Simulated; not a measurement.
**rock-salt YP (0 0 1) on zinc-blende GaAs (0 0 1) (film strained to the substrate, started from cuts of the bulks and a machine-learned relaxation)**

A periodic stack without vacuum, rock-salt YP (0 0 1) on zinc-blende GaAs (0 0 1) (film strained to the substrate, started from cuts of the bulks and a machine-learned relaxation): substrate slab As5Ga6, film P4Y4, surface cells [[1, 0], [1, 1]] and [[1, 0], [1, 1]], film strained by +1.3 and +1.3 %, outermost planes Ga/Ga and PY/PY as cut, which need not be the usual terminations and can put a slab off its formula.

The start was prepared with a machine-learned potential, and the result is one local minimum, with the in-plane cell held and forces under 0.04 eV/Å; the film can end far from its bulk form.

Method: PBE (plane waves to 420 eV, PAW). Scalar-relativistic, without spin–orbit coupling; the runs are not spin-polarised; PBE gaps are too small against experiment. Its k-point mesh 8×8×1, Fermi–Dirac width 0.05 eV.

```
Item                                                                                                                                                                                 Result
-------------------------------------------------------------------------------  ----------------------------------------------------------------------------------------------------------
interface area                                                                                                                                                                      16.5 Å²
period                                                                                                                                                                              26.81 Å
gaps between the outermost planes at the two interfaces                                                                                                                     2.44 and 2.27 Å
Ga–Y contacts across the interfaces within 1.22 times the sum of covalent radii                                                                                              4, mean 3.51 Å
Ga–P contacts across the interfaces within 1.22 times the sum of covalent radii                                                                                              2, mean 2.42 Å
As–Y contacts across the interfaces within 1.22 times the sum of covalent radii                                                                                              1, mean 3.08 Å
estimate of the barrier                                                          withheld, since the Fermi level falls at or inside a band of the host, which a slab this thin can't settle
```

```xyz
19
Lattice="4.0611 0.0003 0.1357 0.0009 4.0626 -0.0363 0.9274 0.0995 26.8594" Properties=species:S:1:pos:R:3 pbc="T T T"
As     0.4392     1.8266     2.4348
As     0.2382     1.8799     8.2325
As     2.3679     3.8704     5.4049
As     0.0131     1.9337    14.1707
As     2.1755     3.9408    11.1561
Ga     0.3856     3.8973     3.9038
Ga     2.5136     1.2748     1.1625
Ga     0.1949     3.9248     9.6528
Ga     2.3169     1.8546     6.8680
Ga     1.6695     3.9704    14.8100
Ga     2.1151     1.9233    12.6386
P      3.6888     1.9849    20.1437
P      1.7658     3.9873    17.2520
P      3.4944     2.1324    25.7462
P      1.5607     4.0471    22.8998
Y      1.6577     4.0147    20.1015
Y      3.8043     1.9575    17.3758
Y      1.4649     4.1155    25.6350
Y      3.5946     2.0100    22.9448
```
